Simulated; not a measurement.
The parent structure is Yb in the fcc (Cu type) structure (space group Fm-3m, No. 225; a = 5.0674 Å; relaxed with 0.1 eV smearing). Axes: x, y, z lie along the cube axes.

Structures relaxed with Kohn–Sham DFT with the PBEsol functional, run with PAW and 420 eV plane waves, without spin-orbit coupling, earlier PAW set.

Base:

Simulated powder pattern, Mo Kα, λ = 0.71073 Å (kinematic, ideal powder, no thermal factors, no anomalous dispersion; the 8 strongest lines at most, above 2 %, up to 2θ = 40°):

```json
[
 {"2θ (°)": "13.95", "I/Imax (%)": "100", "hkl": "(111)"},
 {"2θ (°)": "16.13", "I/Imax (%)": "53", "hkl": "(200)"},
 {"2θ (°)": "22.88", "I/Imax (%)": "42", "hkl": "(220)"},
 {"2θ (°)": "26.90", "I/Imax (%)": "53", "hkl": "(311)"},
 {"2θ (°)": "28.12", "I/Imax (%)": "15", "hkl": "(222)"},
 {"2θ (°)": "32.58", "I/Imax (%)": "7.3", "hkl": "(400)"},
 {"2θ (°)": "35.60", "I/Imax (%)": "22", "hkl": "(331)"},
 {"2θ (°)": "36.56", "I/Imax (%)": "20", "hkl": "(420)"}
]
```

It is then changed as follows: compressive biaxial strain of 2.00 % in the plane normal to [001], as in epitaxy on a mismatched substrate; the out-of-plane cell vector and the atoms relax.

Where do the lines fall after the change?


Simulated powder pattern, Mo Kα, λ = 0.71073 Å (kinematic, ideal powder, no thermal factors, no anomalous dispersion; the 8 strongest lines at most, above 2 %, up to 2θ = 40°):

| 2θ (°) | I/Imax (%) | hkl |
|---|---|---|
| 14.03 | 100 | (111) |
| 15.71 | 19 | (002) |
| 16.46 | 34 | (200) |
| 22.83 | 29 | (202) |
| 26.43 | 19 | (113) |
| 27.35 | 34 | (311) |
| 28.27 | 15 | (222) |
| 35.56 | 15 | (313) |

The indices refer to the base's conventional cell; one index is shown for lines that coincide. The space group is now I4/mmm (No. 139).

The state of the 4f shell was not checked for lower solutions. Whether these cells are dynamically stable was not tested. All final runs are without spin polarisation.
